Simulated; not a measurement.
Amorphous Ge₄₈N₆₄, 112 atoms at 4.89 g/cm³, one PBE-relaxed geometry, zone centre. Methods: PBE, scalar-relativistic without spin-orbit coupling; r2SCAN, scalar-relativistic without spin-orbit coupling; HSE06, scalar-relativistic without spin-orbit coupling. Plane waves to 420 eV (r2SCAN 500 eV); exact exchange is cut at the cell's faces. The higher rungs were started with moments on some atoms, which died out.

It comes from a melt-quench run on a machine-learned potential (CHGNet), relaxed afterwards by DFT. N atoms were pushed apart under 1.9 Å during the dynamics, to hinder bonds among them. The hot cell started wider than the set density and was brought back towards it in steps. It is the lowest in DFT energy of 4 quenches. It is a model cell: composition and starting density were chosen by hand, and all elements were melted together. No dispersion term was used. Its density started from a set value of 4.88 and ended at 4.89 g/cm³. The simulated quench (nominally 230 K/ps over its main leg) is rapid and tends to freeze in more defects than a deposited or slowly cooled glass has. One small periodic cell is one sample of the glass; other quenches scatter about these values. Volume and shape were free in the relaxation. On a 2×2×2 Γ-centred mesh force components of up to 0.15 eV/Å stay, since the relaxation ran on the zone centre alone.

The relaxation ran on the zone centre alone. At PBE the gap is 0.48 eV on a 2×2×2 Γ-centred mesh, and the spacing at the zone centre alone 0.61 eV.

Task: What zone-centre spacing does r2SCAN give, roughly?

Result: 0.75 eV (+0.14 eV against PBE).

Task: What zone-centre spacing does HSE06 give, roughly?

Result: 1.23 eV (+0.62 eV against PBE).

The highest filled and the lowest empty state spread over these numbers of atoms (participation numbers): PBE: 26.7 and 25.2; r2SCAN: 25.2 and 20.5; HSE06: 19.5 and 14.2.
